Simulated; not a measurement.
Electronic density of states of amorphous Al32O48, density 2.86 g/cm³, on a 2×2×2 Γ-centred mesh with a Gaussian width of 0.1 eV; energies count from the Fermi level, whose place inside the gap is arbitrary. Cell and mesh are small, so fine structure isn't converged. The numbers are results of PBE, scalar-relativistic without spin-orbit coupling (plane waves to 420 eV, PAW), not measurements. Sampling: a 2×2×2 Γ-centred mesh; Fermi-Dirac width 0.02 eV; no spin polarisation. At PBE the levels at the filled edge of the gap are localised (band-tail or defect states), and the nearest spread-out levels lie 4.0 eV apart at the zone centre.

A CHGNet melt-quench gave the starting glass, which DFT then relaxed. O atoms were pushed apart under 1.9 Å during the dynamics, to hinder bonds among them. The hot cell started wider than the set density and was brought back towards it in steps. It is the lowest in DFT energy of 2 quenches. It is a model cell: composition and starting density were chosen by hand, and all elements were melted together. No dispersion term was used. Its density started from a set value of 2.97 and ended at 2.86 g/cm³. Cooling (nominally 340 K/ps over its main leg) ran many orders faster than in experiment, which tends to leave more defects and strain. A cell of this size samples the disorder only roughly. Volume and shape were free in the relaxation.

(E - EF (eV), states/(eV atom)): (-12.00, 0.00); (-11.90, 0.00); (-11.80, 0.00); (-11.70, 0.00); (-11.60, 0.00); (-11.50, 0.00); (-11.40, 0.00); (-11.30, 0.00); (-11.20, 0.00); (-11.10, 0.00); (-11.00, 0.00); (-10.90, 0.00); (-10.80, 0.00); (-10.70, 0.00); (-10.60, 0.00); (-10.50, 0.00); (-10.40, 0.00); (-10.30, 0.00); (-10.20, 0.00); (-10.10, 0.00); (-10.00, 0.00); (-9.90, 0.00); (-9.80, 0.00); (-9.70, 0.00); (-9.60, 0.00); (-9.50, 0.00); (-9.40, 0.00); (-9.30, 0.00); (-9.20, 0.00); (-9.10, 0.00); (-9.00, 0.00); (-8.90, 0.00); (-8.80, 0.00); (-8.70, 0.00); (-8.60, 0.02); (-8.50, 0.12); (-8.40, 0.24); (-8.30, 0.25); (-8.20, 0.27); (-8.10, 0.25); (-8.00, 0.27); (-7.90, 0.32); (-7.80, 0.39); (-7.70, 0.38); (-7.60, 0.39); (-7.50, 0.42); (-7.40, 0.41); (-7.30, 0.38); (-7.20, 0.38); (-7.10, 0.40); (-7.00, 0.39); (-6.90, 0.37); (-6.80, 0.36); (-6.70, 0.42); (-6.60, 0.48); (-6.50, 0.50); (-6.40, 0.54); (-6.30, 0.51); (-6.20, 0.52); (-6.10, 0.55); (-6.00, 0.53); (-5.90, 0.55); (-5.80, 0.58); (-5.70, 0.53); (-5.60, 0.54); (-5.50, 0.58); (-5.40, 0.56); (-5.30, 0.54); (-5.20, 0.55); (-5.10, 0.56); (-5.00, 0.60); (-4.90, 0.64); (-4.80, 0.62); (-4.70, 0.65); (-4.60, 0.62); (-4.50, 0.62); (-4.40, 0.63); (-4.30, 0.66); (-4.20, 0.72); (-4.10, 0.74); (-4.00, 0.76); (-3.90, 0.81); (-3.80, 0.79); (-3.70, 0.75); (-3.60, 0.78); (-3.50, 0.82); (-3.40, 0.83); (-3.30, 0.83); (-3.20, 0.83); (-3.10, 0.81); (-3.00, 0.75); (-2.90, 0.63); (-2.80, 0.53); (-2.70, 0.51); (-2.60, 0.50); (-2.50, 0.55); (-2.40, 0.54); (-2.30, 0.48); (-2.20, 0.44); (-2.10, 0.26); (-2.00, 0.19); (-1.90, 0.28); (-1.80, 0.35); (-1.70, 0.29); (-1.60, 0.11); (-1.50, 0.01); (-1.40, 0.00); (-1.30, 0.00); (-1.20, 0.00); (-1.10, 0.00); (-1.00, 0.00); (-0.90, 0.00); (-0.80, 0.00); (-0.70, 0.00); (-0.60, 0.00); (-0.50, 0.00); (-0.40, 0.00); (-0.30, 0.00); (-0.20, 0.00); (-0.10, 0.00); (0.00, 0.00); (0.10, 0.00); (0.20, 0.00); (0.30, 0.00); (0.40, 0.00); (0.50, 0.00); (0.60, 0.00); (0.70, 0.00); (0.80, 0.00); (0.90, 0.00); (1.00, 0.00); (1.10, 0.00); (1.20, 0.00); (1.30, 0.00); (1.40, 0.00); (1.50, 0.00); (1.60, 0.01); (1.70, 0.01); (1.80, 0.00); (1.90, 0.00); (2.00, 0.01); (2.10, 0.03); (2.20, 0.04); (2.30, 0.04); (2.40, 0.06); (2.50, 0.06); (2.60, 0.04); (2.70, 0.04); (2.80, 0.04); (2.90, 0.03); (3.00, 0.06); (3.10, 0.05); (3.20, 0.06); (3.30, 0.08); (3.40, 0.07); (3.50, 0.09); (3.60, 0.09); (3.70, 0.08); (3.80, 0.06); (3.90, 0.06); (4.00, 0.05); (4.10, 0.11); (4.20, 0.15); (4.30, 0.12); (4.40, 0.12); (4.50, 0.13); (4.60, 0.14); (4.70, 0.15); (4.80, 0.18); (4.90, 0.19); (5.00, 0.20); (5.10, 0.24); (5.20, 0.24); (5.30, 0.22); (5.40, 0.26); (5.50, 0.29); (5.60, 0.29); (5.70, 0.26); (5.80, 0.27); (5.90, 0.34); (6.00, 0.35); (6.10, 0.34); (6.20, 0.35); (6.30, 0.39); (6.40, 0.42)

The level gap on this mesh is 3.30 eV; the broadening fills part of it in the curve.
